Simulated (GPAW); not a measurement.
Short convergence ladders for Fe (Im-3m, 1 atom in the cell)

```
Fe
1.0
   -1.43070     1.43070     1.43070
    1.43070    -1.43070     1.43070
    1.43070     1.43070    -1.43070
Fe
1
Cartesian
  0.00000   0.00000   0.00000
```
Moments meant for the start (each program seeds them in its own way; μB, in the order of the atoms Fe): 2.5.

Base method: PBE, GPAW PAW datasets PBE (gpaw-data 1.0.1) (plane waves; GPAW).

Base settings: spinpol = true; mode = pw; ecut = 800 eV; xc = PBE; kpts = 8 8 8; mesh shift (steps) = 0 0 0; occupations.name = methfessel-paxton; occupations.width = 0.1 eV; occupations.order = 0; nbands = -5.

The count of work is k-points × plane waves × bands × iterations; it is no time. Core times come from one kind of shared machine, to one figure; runs under 30 s give none.

**The k-point mesh at a smearing width of 0.02 eV**

In this ladder: occupations.width = 0.02 eV.

Only quantities that move along the ladder and can be compared are tabulated.

The net moment ends at 2.21 against 2.35 μB/atom in the base run. The mesh causes this, not the width: at 8 8 8 both widths give 2.35 μB/atom.

```tsv
kpts	free energy less the last step's (meV/atom)	pressure (GPa)	net moment (μB/atom)	count of work / last	core time / last (rough)
6 6 6	-36.35	-4.98	2.222	0.013	–
8 8 8	10.86	-1.37	2.352	0.028	–
12 12 12	-1.39	-3.50	2.252	0.12	0.09
18 18 18	-0.52	-5.16	2.176	0.30	0.3
26 26 26	0.46	-4.61	2.200	0.76	0.8
31 31 31	0.00	-4.38	2.211	1.0	1
```

Coarsest kpts that holds the free energy within 1 meV/atom of the last step, with all finer ones: 18 18 18, at 0.30 of the last step's count of work and about 0.3 of the last step's time; the step before is off by 1.4 meV/atom.

Coarsest kpts that holds the net moment within 0.05 μB/atom of the last step, with all finer ones: 12 12 12, at 0.12 of the last step's count of work and about 0.09 of the last step's time; the step before is off by 0.14 μB/atom.

Coarsest kpts that holds the pressure within 0.5 GPa of the last step, with all finer ones: 26 26 26; the step before is off by 0.78 GPa.

**The width of Gaussian smearing**

In this ladder: kpts = 13 13 13.

Narrow widths need finer meshes than wide ones, so the last steps can hold mesh noise.

Only quantities that move along the ladder and can be compared are tabulated; pressure and forces are left out, as mesh noise rules them at narrow widths.

```tsv
occupations.width	free energy less the last step's (meV/atom)	energy extrapolated to zero width less the last step's (meV/atom)	net moment (μB/atom)
1 eV	-277.91	58.81	1.926
0.5 eV	-61.17	-2.44	2.203
0.3 eV	-21.65	-1.63	2.198
0.1 eV	0.00	0.00	2.171
```

Widest occupations.width that holds the energy extrapolated to zero width within 2 meV/atom: not settled: the last two steps still differ by 1.6 meV/atom, over half the tolerance, so the ladder does not show it.

Widest occupations.width that holds the free energy within 5 meV/atom: not settled: the last two steps still differ by 22 meV/atom, over half the tolerance, so the ladder does not show it.

Widest occupations.width that holds the net moment within 0.05 μB/atom: not settled: the last two steps still differ by 0.027 μB/atom, over half the tolerance, so the ladder does not show it.

The extrapolation to zero width removes most of the smearing's effect on the energy.

On the base run: the starting cell has typed, rounded lattice constants, without a prior relaxation at this level. Its lattice was rescaled by up to half a per cent. With one magnetic atom in the cell only a parallel order is possible.

Left out of this page: 2 runs of the series outside the window shown, repeating another row's setting, or not comparable.
